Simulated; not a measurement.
Consider Ni in the hcp (Mg type) structure (space group P6_3/mmc, No. 194; a = 2.454 Å, c = 4.044 Å; ferromagnetic; relaxed with 0.1 eV smearing). Axes: x lies along a and z along c of the hexagonal cell.

Calculations: Kohn–Sham DFT with the r2SCAN functional, run with PAW and 500 eV plane waves, no spin-orbit coupling.

Strains are applied to the cell and any free atomic positions relax; under biaxial strain the out-of-plane vector relaxes too.

One change was made to it. Results:

The pressure (mean of the normal stresses, compression positive) goes from zero to 1.9 GPa; the largest site moment hardly moves (0.79 μB against 0.78 μB).

Which of these changes matches the shifts?
A) biaxial strain −0.63 %, plane normal [001], relaxed out of plane
B) uniaxial strain ε_zz = +2.41 %
C) biaxial strain −1.38 %, plane normal [001], relaxed out of plane
D) biaxial strain −0.95 %, plane normal [001], relaxed out of plane

A, biaxial strain −0.63 %, plane normal [001], relaxed out of plane. For comparison, the pressure in the other runs: uniaxial strain ε_zz = +2.41 % gives -4.6 GPa; biaxial strain −1.38 %, plane normal [001], relaxed out of plane gives 4.3 GPa; biaxial strain −0.95 %, plane normal [001], relaxed out of plane gives 2.9 GPa.

The magnetic state is the one reached from the starting moments; the real material's order can differ, and small cells can't hold many antiferromagnetic ones. Stability against distortions was not tested. This is not the structure that Ni has at room temperature and ambient pressure.
